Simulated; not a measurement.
An input (PBEsol (plane waves to 420 eV, PAW, without spin-orbit coupling)):

Input:
```yaml
crystal:
  lattice:
    - [5.4603210464, 0, 0]
    - [-2.7301605232, 4.728776739, 0]
    - [0, 0, 6.1692635022]
  atoms:
    - { symbol: Sb, position: [0.3333333333, 0.6666666667, 0.0938411153] }
    - { symbol: Sb, position: [0.6666666667, 0.3333333333, 0.9061588847] }
    - { symbol: Na, position: [0, 0, 0] }
    - { symbol: Na, position: [0.3333333333, 0.6666666667, 0.6114461543] }
    - { symbol: Na, position: [0.6666666667, 0.3333333333, 0.3885538457] }
basis: { ecutwfc: 420, ecutrho_ratio: 4, xc_grid: 2, fft_grid_basis: typed }
kpoints: { mp_grid: { grid: [10, 10, 8] } }
hamiltonian:
  xc: pbesol
  dispersion: none
  pseudopotentials: { kind: paw }
scf: { occupations: { method: fermi_dirac, width: 0.05 }, convergence: { dr2_threshold: 0.0000000005 } }
output: { forces: true, stress: true }
checkpoint: { write: state.ck, write_every: 1000 }
```

**Question.** Which symmetry and how many k-points will the program report, and about how many plane waves at Γ?

**Answer.** Space group P-3m1 (ITA 164) with 12 operations, k-points 94 of 800, and 3087 plane waves at Γ.

Stability against distortions was not tested. All final runs are without spin polarisation. An odd electron count without spin: Na3Sb2. The cell was made from Mg3Sb2 by this change: Mg → Na; the result is a hypothetical phase, not in the database extracts checked. Na3Sb2 changed shape or symmetry markedly on relaxing and may have left the parent's structure type.
